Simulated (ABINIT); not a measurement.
Input and output of a self-consistent single point for Os (P6_3/mmc, 2 atoms in the cell) (ABINIT)

Level of theory: revPBE, PAW (JTH v2.0 PBE PAW, files made for PBE) (plane waves; ABINIT).

This input was run:

```
# Os, JTH v2.0 PBE PAW
pp_dirpath "./"
pseudos "Os.GGA_PBE-JTH.xml"
acell 2.6791237437 2.6791237437 4.2207480000 Angstrom
rprim
         1.0000000000    0.0000000222    0.0000000000
        -0.5000000192    0.8660253927    0.0000000000
         0.0000000000    0.0000000000    1.0000000000
natom 2
ntypat 1
znucl 76
typat 1 1
xred
         0.3333333333    0.6666666667    0.2500000000
         0.6666666667    0.3333333333    0.7500000000
ecut 40 Ry
pawecutdg 80 Ry
pawovlp -1
pawxcdev 0
ixc 14
occopt 6
tsmear 0.1 eV
nband 13
kptopt 1
ngkpt 10 10 5
nshiftk 1
shiftk 0 0 0
nstep 60
tolvrs 1.0e-11
prtwf 0
prtden 0
prtvol 1
```

Log, with long lists cut:

```
 Symmetries : space group P6_3/m m c (#194); Bravais hP (primitive hexag.)

 -outvars: echo values of preprocessed input variables --------
            acell      5.0628101517E+00  5.0628101517E+00  7.9760577959E+00 Bohr
             ecut      2.00000000E+01 Hartree
              ixc          14
         kptrlatt       10    0    0      0   10    0      0    0    5
          kptrlen      3.98802890E+01
            natom           2
            nband          13
            ngfft          24      24      36
          ngfftdg          30      30      48
             nkpt          42
            nstep          60
             nsym          24
           ntypat           1
           occopt           6
        pawecutdg      4.00000000E+01 Hartree
          pawovlp     -1.0000000000E+00
         pawxcdev           0
            rprim      1.0000000000E+00  2.2200000000E-08  0.0000000000E+00
                      -5.0000001920E-01  8.6602539270E-01  0.0000000000E+00
                       0.0000000000E+00  0.0000000000E+00  1.0000000000E+00
          spgroup         194
           tolvrs      1.00000000E-11
           tsmear      3.67493254E-03 Hartree
            typat      1  1
           useylm           1
             xred      3.3333333333E-01  6.6666666667E-01  2.5000000000E-01
                       6.6666666667E-01  3.3333333333E-01  7.5000000000E-01
            znucl       76.00000

== DATASET  1 ==================================================================

 Exchange-correlation functional for the present dataset will be:
  GGA: revPBE functional - ixc=14
 Citation for XC functional:
  Zhang and Yang, PRL 80, 890 (1998)

 Real(R)+Recip(G) space primitive vectors, cartesian coordinates (Bohr,Bohr^-1):
 R(1)=  5.0628102  0.0000001  0.0000000  G(1)=  0.1975188  0.1140375  0.0000000
 R(2)= -2.5314052  4.3845221  0.0000000  G(2)= -0.0000000  0.2280750  0.0000000
 R(3)=  0.0000000  0.0000000  7.9760578  G(3)=  0.0000000  0.0000000  0.1253752
 Unit cell volume ucvol=  1.7705256E+02 bohr^3
 Angles (23,13,12)=  9.00000000E+01  9.00000000E+01  1.20000000E+02 degrees

 Coarse grid specifications (used for wave-functions):

 getcut: wavevector=  0.0000  0.0000  0.0000  ngfft=  24  24  36
         ecut(hartree)=     20.000   => boxcut(ratio)=   2.24199

 Fine grid specifications (used for densities):

 getcut: wavevector=  0.0000  0.0000  0.0000  ngfft=  30  30  48
         ecut(hartree)=     40.000   => boxcut(ratio)=   2.08284

   1.04369941E+03                                ecore*ucvol(ha*bohr**3)

_setup2: Arith. and geom. avg. npw (full set) are     756.054     756.022

--- !BeginCycle
solver: {iscf: 17, nstep: 60, nline: 4, wfoptalg: 10, }
tolerances: {tolvrs: 1.00E-11, }
...

     iter   Etot(hartree)      deltaE(h)  residm     nres2
 ETOT  1  -31.421535671364    -3.142E+01 1.673E-01 1.298E+01
 ETOT  2  -31.431221035530    -9.685E-03 1.381E-02 9.292E-01
 ETOT  3  -31.426829915350     4.391E-03 1.971E-02 3.603E-02
 ETOT  4  -31.426964065423    -1.342E-04 4.180E-04 4.834E-03
 ETOT  5  -31.427018640924    -5.458E-05 2.432E-04 8.098E-05
 ETOT  6  -31.427018406642     2.343E-07 1.761E-04 7.253E-07
 ETOT  7  -31.427018457099    -5.046E-08 1.086E-04 2.106E-07
 ETOT  8  -31.427018457522    -4.233E-10 9.176E-05 5.354E-09
 ETOT  9  -31.427018457564    -4.202E-11 5.568E-05 1.584E-10
 ETOT 10  -31.427018457566    -1.538E-12 4.188E-05 9.844E-13

 At SCF step   10       nres2   =  9.84E-13 < tolvrs=  1.00E-11 =>converged.

 Cartesian components of stress tensor (hartree/bohr^3)
  sigma(1 1)= -1.53130160E-03  sigma(3 2)=  0.00000000E+00
  sigma(2 2)= -1.53130160E-03  sigma(3 1)=  0.00000000E+00
  sigma(3 3)= -1.50894563E-03  sigma(2 1)= -9.44939138E-13

 ----iterations are completed or convergence reached----

 reduced coordinates (array xred) for    2 atoms
       0.333333333333      0.666666666667      0.250000000000
       0.666666666667      0.333333333333      0.750000000000
 cartesian forces (eV/Angstrom) at end:
    1      0.00000000000000     0.00000000000000    -0.00000000000000
    2     -0.00000000000000    -0.00000000000000    -0.00000000000000
 frms,max,avg= 6.3159161E-27 9.4738743E-27   0.000E+00  0.000E+00  0.000E+00 e/A
 length scales=  5.062810151704  5.062810151704  7.976057795925 bohr
              =  2.679123743700  2.679123743700  4.220748000000 angstroms
 Fermi (or HOMO) energy (hartree) =   0.40553   Average Vxc (hartree)=  -0.51363
 Eigenvalues (hartree) for nkpt=  42  k points:
 kpt#   1, nband= 13, wtk=  0.00200, kpt=  0.0000  0.0000  0.0000 (reduced coord)
  -0.02282    0.09182    0.27678    0.27678    0.28851    0.31142    0.31142    0.33622
   0.33622    0.40358    0.46826    0.46826    0.76373
      occupation numbers for kpt#   1
   2.00000    2.00000    2.00000    2.00000    2.00000    2.00000    2.00000    2.00000
   2.00000    1.77321    0.00000    0.00000    0.00000
 prteigrs : prtvol=0 or 1, do not print more k-points.

--- !EnergyTerms
comment             : Components of total free energy in Hartree
kinetic             :  1.32580180665287E+01
hartree             :  8.50262897313563E-01
xc                  : -8.61360090459868E+00
Ewald energy        : -4.14663723067627E+01
psp_core            :  5.89485641205736E+00
local_psp           : -4.94473711267988E+00
spherical_terms     :  3.59458930420704E+00
internal            : -3.14269836439346E+01
'-kT*entropy'       : -3.37285939784784E-05
total_energy        : -3.14270173725285E+01
total_energy_eV     : -8.55172633298763E+02
...

-Cartesian components of stress tensor (GPa)         [Pressure=  4.4833E+01 GPa]
- sigma(1 1)= -4.50524408E+01  sigma(3 2)=  0.00000000E+00
- sigma(2 2)= -4.50524409E+01  sigma(3 1)=  0.00000000E+00
- sigma(3 3)= -4.43947057E+01  sigma(2 1)= -2.78010646E-08

 Calculation completed.
```

The run converged in 10 iterations.

The starting cell comes from a database of computed structures (which also holds hypothetical and non-ambient phases and stackings), without a prior relaxation at this level. Its lattice was rescaled by a random factor within 2.5 % of one. Spin polarisation is off. The potentials were made for another functional than the one used. With a pressure of about 45 GPa the cell is away from its equilibrium volume at this level.

Cost on one core of a shared machine: roughly 30 s.
